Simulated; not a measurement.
Subject: the formation energy of Be2Si (Fm-3m) from the elements. Reaction: Si (diamond) + 2 Be (hcp) → Be2Si (Fm-3m). The sign is products less reactants. The value is per atom of the solid.

Be2Si (Fm-3m), 3 atoms in the cell; this is a structure built by hand that this text hasn't matched to a measured one, k-point mesh 12×12×12 on the run's own vectors.
```xyz
3
Lattice="0.0000 2.6417 2.6417 2.6417 0.0000 2.6417 2.6417 2.6417 0.0000" Properties=species:S:1:pos:R:3 pbc="T T T"
Si     0.0000     0.0000     0.0000
Be     1.3209     1.3209     1.3209
Be     3.9626     3.9626     3.9626
```

Si (diamond, Fd-3m), 2 atoms in the cell, k-point mesh 10×10×10 on the run's own vectors. Conventional cell: a = b = c = 5.4700 Å, α = β = γ = 90.00°.

Be (hcp, P6₃/mmc), 2 atoms in the cell, k-point mesh 30×30×16 on the run's own vectors. Conventional cell: a = b = 2.264 Å, c = 3.563 Å, α = β = 90.00°, γ = 120.00°.

Plane-wave PAW calculations with the program, its default PAW set, cutoff 420 eV, 500 eV for r2SCAN. The structures are at rest with PBE; other levels are single points on them. Neutral cells; Fermi-Dirac smearing of at most 0.10 eV in the solids, energies taken to zero width. The lattices are those relaxed with PBE, so at other levels the solids can be strained, which adds to the spread. A dispersion term (D3(BJ), or D4 for r2SCAN) was computed beside these levels and is taken off wherever the name lacks it. No zero-point or thermal terms.

**Question.** What value does r2SCAN give?

**Answer.** 0.25 eV/atom, for Si (diamond) + 2 Be (hcp) → Be2Si (Fm-3m).

**Question.** What do the other levels give, and how wide is the spread?

**Answer.** 
| Method | value (eV/atom) | less r2SCAN |
|---|---|---|
| PBE | 0.24 | -0.01 |

The levels span only 0.01 eV/atom, too little to tell them apart.
